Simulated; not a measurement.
The parent structure is MgS in the rock salt structure (space group Fm-3m, No. 225; a = 5.155 Å). Axes: x, y, z lie along the cube axes.

The values are results of PBE-D3(BJ) (plane waves to 420 eV, PAW, no spin-orbit coupling), not measurements.

Now apply this change: the cell is stretched by 3.71 % along x with no lateral relaxation; the atoms relax in the strained cell.

Problem. Predict the stress tensor and what it implies for the stiffness.

Solution. Stress of the strained cell less that of the base (GPa, compression positive):
```
  -4.87    0.00    0.00
   0.00   -1.37    0.00
   0.00    0.00   -1.37
```

Then −Δσ_ii/ε with ε = 0.0371 gives secant stiffness values (nonlinear terms included at this strain): C11 ≈ 131 GPa, C12 ≈ 37 GPa and C13 ≈ 37 GPa.

As a check, the harmonic strain energy −½ V₀ Δσ:ε is 9.7 meV/atom; the computed energy rise is 10 meV/atom.

No phonon test of stability was made. The base started in Pnma and relaxed to Fm-3m at this level.

The program is a code for electronic structure.
